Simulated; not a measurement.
Base system: Mo2N in the anti-anatase structure (space group I4_1/amd, No. 141; a = 4.255 Å, c = 7.926 Å).

All numbers come from r2SCAN, PAW, 500 eV (no spin-orbit coupling), earlier PAW set.

Base values:

| Quantity | Value |
|---|---|
| Band gap | zero |
| Volume per atom | 11.96 Å³ |

The change: a negative pressure, −2 GPa.

How does this affect the band gap?

The band gap remains zero.

Predict the new volume per atom.

The volume per atom rises by 0.08 Å³ (11.96 Å³ → 12.04 Å³).

Load acts through the strain it causes; cell and atoms are relaxed under it. Stability against distortions was not tested. All final runs are without spin polarisation.
